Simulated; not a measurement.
A 32-atom cell of (Zn,Cd)Se started in the zinc blende structure, site fractions Zn 0.625, Cd 0.375, short-range order -0.20 among the nearest mixed sites (0 is random, a negative value favours unlike neighbours), space group Fmm2 at the end, an ordered arrangement that its symmetry holds. The mixed sublattice has 16 sites.

The mixing enthalpy is taken against the end members in the zinc blende type (which need not be the stable form of CdSe), relaxed in the same cell and mesh.

All values below come from PBE (plane waves to 420 eV, PAW). No spin–orbit coupling; PBE gaps are too small against experiment. Its k-point mesh 3×3×3, Fermi–Dirac width 0.01 eV.

```json
[
 {"cell": "ZnSe", "energy at zero smearing (eV)": "-140632.587", "PBE gap (eV)": "1.151"},
 {"cell": "CdSe", "energy at zero smearing (eV)": "-219596.740", "PBE gap (eV)": "0.495"},
 {"cell": "Cd3Zn5Se8", "energy at zero smearing (eV)": "-170243.745", "PBE gap (eV)": "0.795"}
]
```

Task: Work out the mixing enthalpy per mixed site and the interaction parameter Ω of a regular solution, and the gap bowing b.

Result: With x = 6/16 of the second end member, ΔH = [-170243.745 − 10/16 × (-140632.587) − 6/16 × (-219596.740)] / 16 = 25.0 meV against the separate end members. Ω = ΔH / x(1 − x) = 107 meV. b = [10/16 × 1.151 + 6/16 × 0.495 − 0.795] / x(1 − x) = 0.47 eV, from this one cell.
